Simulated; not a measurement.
Adsorption energy and surface dipole of F on the 1x1 (0001) surface of hexagonal WC (cut with top plane W), one in a 2x1 cell, started at the site 'bridge W-W (span 2.9 Å)', worked from the runs' numbers; total energies count from the potentials' own zero.

Host crystal: hexagonal WC, a metal or without a clear band gap (PBE).

All values below come from PBE (plane waves to 420 eV, PAW).

Set-up: 15 atoms, 8.4 Å thick at the start under the adsorbate (thin: gaps and levels are the slab's own); mesh 6x12x1; 0.1 eV smearing; dipole correction on; 6 atoms held, the rest relaxed; symmetry of the start imposed; no spin, no spin-orbit, no U, no dispersion correction. At the end it is bonded to 3 W. In PBE it is, or lies within 0.03 eV of, the lowest of the starts that converged.

```csv
quantity,value
slab with the adsorbate,-85389.067 eV
"clean slab, same cell and mesh",-84579.817 eV
"reference, ½ F2(g)",-805.593 eV
area of the cell,14.79 Å²
change of the step from the bottom to the top vacuum level,-0.766 eV
```

### Question
What is the adsorption energy against this reference?

### Answer
E(slab + adsorbate) − E(slab) − E(reference) = -3.66 eV, so in this state the adsorbate is more stable than in the reference, at a coverage of 6.76 a nm².

### Question
What dipole does adsorption add to the slab along the outward normal (Helmholtz relation, ε₀ = 0.005526 e/(V·Å))?

### Answer
p = −ε₀·A·ΔV = 0.063 e·Å = 0.30 D; its positive end points to the vacuum, which lowers the vacuum level.
